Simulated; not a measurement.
The reference is SiC (space group P6_3mc, No. 186; a = 3.0950 Å, c = 15.1866 Å). Axes: x lies along a and z along c of the hexagonal cell.

The values are results of plane-wave PAW DFT at the PBE level (unnamed code 420 eV), scalar-relativistic without spin-orbit coupling, not measurements.

One change was made to it. Results:

```json
[
 {"quantity": "width of the top valence band", "base": "2.24 eV", "after": "2.22 eV"},
 {"quantity": "band gap (uncertain: the band edge found is a saddle point)", "base": "2.03 eV", "after": "2.04 eV"},
 {"quantity": "valence-band top at Γ (three highest levels, from the VBM)", "base": "0.00, 0.00, -0.04 eV", "after": "0.00, 0.00, 0.00 eV"},
 {"quantity": "shortest interatomic distance", "base": "1.894 Å", "after": "1.893 Å"}
]
```

Question: Which of these changes matches the shifts?
A) strain tensor (xx, yy, zz, yz, xz, xy) = (+0.43, +0.26, +1.53, +0.92, −0.50, −0.77) %
B) strain tensor (xx, yy, zz, yz, xz, xy) = (+0.06, +1.91, +1.02, −1.20, −0.81, −1.61) %
C) uniaxial strain ε_zz = −0.33 %

Answer: C, uniaxial strain ε_zz = −0.33 %. For comparison, the band gap in the other runs: strain tensor (xx, yy, zz, yz, xz, xy) = (+0.43, +0.26, +1.53, +0.92, −0.50, −0.77) % gives 1.87 eV; strain tensor (xx, yy, zz, yz, xz, xy) = (+0.06, +1.91, +1.02, −1.20, −0.81, −1.61) % gives 1.60 eV.

Relaxations keep the symmetry of their start, so a distortion to a lower symmetry or another phase is not found.
